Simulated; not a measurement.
# Can Ag replace Mo in a narrow line?

Ag (Fm-3m) has a bulk resistivity ρ₀ of 1.92 μΩ·cm and a mean free path ℓ of 46.6 nm. Mo (Im-3m) has a bulk resistivity ρ₀ of 5.77 μΩ·cm and a mean free path ℓ of 12.2 nm. Both at 300 K by PBE, DFPT electron-phonon coupling, linearised Boltzmann equation (plane waves, PAW, scalar-relativistic); third figures are kept for the arithmetic, and halving the electron mesh moves ρ₀ by up to 1 and 1 % at 300 K, and ℓ by up to 1 and 2 % (the most at any temperature). Cell of Ag: a = b = c = 2.933 Å, α = β = γ = 60.00°. On Mo: eigensolver warning.

Square wire of width d: ρ = ρ₀ {1 + (3/4)(1 − p) ℓ/d + (3/2) [R/(1 − R)] ℓ/D}, with p = 0, R = 0.3, D = d.

Task: Write ρ(d) for both metals.

Result: With D = d the size term is Kρ₀ℓ/d, K = 0.75 × 1.0 + 1.5 × 0.3/0.70 = 1.39. Ag: ρ₀ℓ = 8.95×10⁻¹⁶ Ω·m², ρ = 1.92 + 124/d. Mo: 7.04×10⁻¹⁶ Ω·m², ρ = 5.77 + 97.8/d (μΩ·cm, d in nm).

Task: By these numbers, does Ag have the lower resistivity at every width?

Result: No. Ag is lower in wide wires alone: its ρ₀ is smaller, its ρ₀ℓ larger, so the formula's two curves cross at a small width, below which Mo is lower. For one path shared by all states the runs give ρ₀ℓ = 8.70 and 6.09×10⁻¹⁶ Ω·m², in the same order.

Task: Find the resistance of 1 μm of line, ρL/d², in square trenches of width w. Take w = 9, 10, 16, 45 nm.

Result: 
| w (nm) | ρ, Ag (μΩ·cm) | Ω/μm, Ag | ρ, Mo (μΩ·cm) | Ω/μm, Mo |
|---|---|---|---|---|
| 9 | 15.7 | 1940 | 16.6 | 2100 |
| 10 | 14.4 | 1440 | 15.6 | 1560 |
| 16 | 9.7 | 380 | 11.9 | 460 |
| 45 | 4.7 | 23 | 7.9 | 39 |

The line of Ag has the lower resistance at w = 9, 10, 16, 45 nm. For Ag, d lies under 0.3 ℓ at w = 9, 10 nm, where the formula is only a guide.

The formula is the first-order form of the Fuchs-Sondheimer and Mayadas-Shatzkes models for a square wire of an isotropic metal and fails where d lies far under ℓ. Specularity, reflection and grain size are typed assumptions. With a current-weighted ℓ the product lies above the one-path value, by more the wider the paths spread. Only harmonic phonons scatter in ρ₀; disorder, surface states and the phase's stability aren't judged.
